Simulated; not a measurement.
**ZrCl₄ (P2/c, No. 13)**

These are PBE-D3(BJ) (plane waves, PAW) values and carry that method's errors.

Numerical settings: plane-wave cutoff 500 eV, scalar-relativistic PAW data made under PBE.

Cell (relaxed at this level):

Space group P2/c (No. 13); a = 6.3454 Å, b = 7.4409 Å, c = 6.2178 Å, α = γ = 90.00°, β = 108.57°

```csv
atom,site,symmetry,x,y,z
Zr,2e,2,0.0000,0.1661,0.2500
Cl,4g,1,0.2561,0.3649,0.4815
Cl,4g,1,0.2289,0.1076,0.9961
```

```json
{
 "volume_per_atom": "27.83 Å³/atom"
}
```

Computed values are for the static lattice.
